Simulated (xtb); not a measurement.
xtb 6.7.1, GFN2-xTB: Mn(Br)(acac)(tmeda) (CC1=CC(C)=[O]->[Mn]2([Br])([O]1)<-[N](C)(C)CC[N]->2(C)C), charge 0, multiplicity 6, 40 atoms. The geometry is a generated start, not checked to be a minimum at this level.

```
Item                       Value
-----------------  -------------
run flags                 --grad
method                  GFN2-xTB
--acc                1 (default)
--etemp (K)        300 (default)
basis functions              103
valence electrons            103
```

Charge 0 and multiplicity 6 are set for this test and not shown to be the ground state. GFN-xTB has no spin term: --uhf 5 sets the occupations alone.

One run each on 1 thread. Values of broydamp tried: 0.02, 0.05, 0.1, 0.2, 0.4 (default), 0.6, 0.8, 1.

**Question.** Predict the course of the SCC iterations along this series.

**Answer.** Fewest SCC iterations, within one of each other: 0.4 (default) with 17, 0.6 with 17. The count rises to 40 at 0.02. All converge to one solution.

```csv
broydamp,SCC iterations,end
0.02,40,same solution
0.05,27,same solution
0.1,20,same solution
0.2,19,same solution
0.4 (default),17,same solution
0.6,17,same solution
0.8,19,same solution
1,21,same solution
```
